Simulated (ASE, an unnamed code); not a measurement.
One thermal frame of KZnF3 (cubic perovskite), cell K8Zn8F24, started from the crystal [in the CHGNet run: it stayed crystalline; mean temperature 585 K (target 570 K); density 3.67 g/cm³, volume +10 % from the start crystal's], 570 K, computed in the unnamed code (plane waves, PAW) at several levels on the same positions and k-sampling (Γ only); no spin polarisation or spin-orbit coupling.

Warnings of the HSE06 run: stress exchange threshold loose, stress scf threshold loose. 

The frame comes from MD with CHGNet (ASE). The base level is PBE (cutoff 420 eV), whose static pressure on this k-sampling is 0.6 GPa. On the run's last frame a denser k-mesh moved the forces by 0.007 eV/Å rms, the static pressure by 0.01 GPa and the free energy by 1 meV/atom, which is about how far such values are converged. That check is the base level's; hybrids converge more slowly with the size of the cell. The HSE06 values were not checked on a denser k-mesh. Cutoffs of the other levels: 500 eV for r2SCAN, the files' default (420 eV for most) otherwise. Volume per atom 14.60 Å³.

| level | static pressure less the base's (GPa) | rms force change from the base (eV/Å) | gap at the supercell's Γ (eV) | cost |
|---|---|---|---|---|
| PBE | 0 | 0 | 3.54 | (base) |
| r2SCAN | ___ | ___ | ___ | roughly 30 core-seconds |
| HSE06 | ___ | ___ | ___ | around 100 core-seconds (rough) |

Task: Some entries are withheld; supply them.

Result: 
- r2SCAN, static pressure less the base's (GPa): -4.1
- r2SCAN, rms force change from the base (eV/Å): 0.05
- r2SCAN, gap at the supercell's Γ (eV): 4.25
- HSE06, static pressure less the base's (GPa): -2.3
- HSE06, rms force change from the base (eV/Å): 0.05
- HSE06, gap at the supercell's Γ (eV): 5.90

The unnamed code is a first-principles code.
